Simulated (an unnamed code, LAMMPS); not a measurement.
Random Si-Ge alloy, 4x4x4 cubic cells, lattice parameter by Vegard's rule

Cell 22.42 × 22.42 × 22.42 Å, Si275Ge237, 512 atoms. Prepared with Tersoff's 1989 multicomponent potential (SiCGe.tersoff) (LAMMPS): minimisation of the positions in this fixed cell, which is too large for the potential (pressure -3.1 GPa). 

That structure was relaxed on in the same fixed cell with PBE, support functions at accuracy medium on the grid of 370 eV (unnamed code). Basis: localised support functions (accuracy medium) on a full density matrix. k-points: zone centre alone; occupations: Fermi-Dirac, 0.020 eV; spin polarisation not allowed. No spin-orbit coupling.

Task: What does DFT change in the classical structure?

Result: The energy falls by 0.6 meV an atom over 3 steps; atoms move by 0.016 Å root mean square, 0.03 Å at most.
```csv
quantity,classical minimum,after DFT steps
4-fold atoms (%),100.0,100.0
spread of bond angles (°),1.0,1.3
```
